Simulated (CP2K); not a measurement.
Input and output of a self-consistent single point for the (001) slab of KCl (cut from a parent of space group no. 225; 4 atoms in the cell) (CP2K).

Computed with PBE, GPW, DZVP-MOLOPT-SR-GTH basis, GTH-PBE potentials (GTH_POTENTIALS) in CP2K 2026.2.

The change in words: vacuum of 5 angstrom (first run: 14 Å). Reference geometry:
```yaml
crystal:
  lattice:
    - [4.43436, 0.00000, 0.00000]
    - [-4.43436, 4.43436, 0.00000]
    - [0.00000, 0.00000, 17.13550]
  atoms:
    - { symbol: Cl, position: [0.00000, 0.50000, 0.59149] }
    - { symbol: Cl, position: [0.00000, 0.00000, 0.40851] }
    - { symbol: K, position: [0.00000, 0.00000, 0.59149] }
    - { symbol: K, position: [0.00000, 0.50000, 0.40851] }
```

Reference input (self-consistent single point, DFT PBE, GPW, DZVP-MOLOPT-SR-GTH basis, GTH-PBE potentials (GTH_POTENTIALS)): CUTOFF = 500 Ry; REL_CUTOFF = 40 Ry; SMEAR/METHOD = FERMI_DIRAC; ELECTRONIC_TEMPERATURE = 232.09 K; KPOINTS/SCHEME = MONKHORST-PACK 4 4 1; GAMMA_CENTERED = T; XC_FUNCTIONAL = PBE; Cl/BASIS_SET = DZVP-MOLOPT-SR-GTH-q7; Cl/POTENTIAL = GTH-PBE-q7; K/BASIS_SET = DZVP-MOLOPT-SR-GTH-q9; K/POTENTIAL = GTH-PBE-q9; METHOD = GPW. This run's input differs from it in these lines:

```diff
@@ -63,3 +63,3 @@
     &CELL
-      ABC 4.43435900 6.27113064 17.13549600
+      ABC 4.43435900 6.27113064 8.13548700
       ALPHA_BETA_GAMMA 90.00000000 90.00000000 135.00000000
@@ -69,6 +69,6 @@
       SCALED
-      Cl       0.00000000     0.50000000     0.59149100
-      Cl       0.00000000     0.00000000     0.40850900
-      K        0.00000000     0.00000000     0.59149100
-      K        0.00000000     0.50000000     0.40850900
+      Cl       0.00000000     0.50000000     0.69270400
+      Cl       0.00000000     0.00000000     0.30729600
+      K        0.00000000     0.00000000     0.69270400
+      K        0.00000000     0.50000000     0.30729600
     &END COORD
```

The program printed (abridged):

```
 SCF WAVEFUNCTION OPTIMIZATION

  Step     Update method      Time    Convergence         Total energy    Change
     1 NoMix/Diag. 0.20E+00      -     2.01733551       -86.6257945027 -8.66E+01
     2 Broy./Diag. 0.20E+00      -     0.04021263       -85.5233000361  1.10E+00
     3 Broy./Diag. 0.20E+00      -     0.08808005       -86.2460365998 -7.23E-01
     4 Broy./Diag. 0.20E+00      -     0.01108150       -86.7187026386 -4.73E-01
     5 Broy./Diag. 0.20E+00      -     0.00970825       -86.6683576785  5.03E-02
     6 Broy./Diag. 0.20E+00      -     0.00090874       -86.7305451248 -6.22E-02
   [... 5 lines left out ...]
    12 Broy./Diag. 0.20E+00      -     0.00001045       -86.7351267437 -2.44E-04
    13 Broy./Diag. 0.20E+00      -     0.00000237       -86.7350970059  2.97E-05
    14 Broy./Diag. 0.20E+00      -     0.00000280       -86.7351009030 -3.90E-06
    15 Broy./Diag. 0.20E+00      -     0.00000030       -86.7350970539  3.85E-06
  *** SCF run converged in    15 steps ***

  Overlap energy of the core charge distribution:               0.00000000000000
  Self energy of the core charge distribution:               -181.67592626315252
  Core Hamiltonian energy:                                     42.64110360156791
  Hartree energy:                                              66.93879681259028
  Exchange-correlation energy:                                -14.63907120492300
  Electronic entropic energy:                                  -0.00000000000000
  Fermi energy:                                                 0.05978462018214

  Total energy:                                               -86.73509705391731
  Total energy (extrapolated to T->0):                        -86.73509705391731

                     Mulliken Population Analysis

   [... lines left out ...]

 STRESS| Analytical stress tensor [bar]
 STRESS|                        x                   y                   z
 STRESS|      x        1.09365797251E+03  -4.44808995484E-01  -2.32022454455E-06
 STRESS|      y       -4.44808995484E-01   1.08339970574E+03  -2.02179108025E-06
 STRESS|      z       -2.32022454455E-06  -2.02179108025E-06   4.01046133998E+03
 STRESS| 1/3 Trace                                             2.06250633941E+03
```

The run converged in 15 iterations. Against the reference run the free energy is nearly the same (within 1 meV/atom), the largest force goes from 0.076 to 0.113 eV/Å and the gap on the mesh goes from 4.913 to 4.512 eV.

The starting cell has typed, rounded lattice constants, without a prior relaxation at this level. The slab is cut from that crystal, and its faces are unrelaxed. Its lattice was rescaled by up to half a per cent. Spin polarisation is off, as suits this closed-shell ionic insulator; the slab is only two layers thick, so its gap is not that of bulk KCl. Values carry the incompleteness of an atom-centred basis.
